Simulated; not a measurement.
Start from an 18-atom supercell of NbSi2 (space group P6_222, No. 180; a = 4.768 Å, c = 6.576 Å) at its relaxed geometry.

The values are results of PBEsol, PAW, 420 eV (spin-orbit coupling left out), earlier PAW set, not measurements.

Base values:

- Mean distance from the defect site to its nearest host atoms: 2.56 Å
- Pressure: 0.0 GPa

The change: a neutral Al on a Si site, atoms relaxed at fixed cell, starting from a slightly rattled geometry.

**Question.** What happens to the mean distance from the defect site to its nearest host atoms?

**Answer.** The mean distance from the defect site to its nearest host atoms stays 2.56 Å.

**Question.** Estimate the effect on the pressure.

**Answer.** The pressure goes from zero to 2.0 GPa.

**Question.** What happens to the largest displacement of a host atom from its site in the perfect cell?

**Answer.** The largest displacement of a host atom from its site in the perfect cell is 0.07 Å.

In so small a cell the defect repeats every few ångströms: this is an ordered compound, not a dilute defect. All final runs are without spin polarisation. The cell with Al, Nb6AlSi11, has an odd electron count. The defect cell is not spin-polarised.
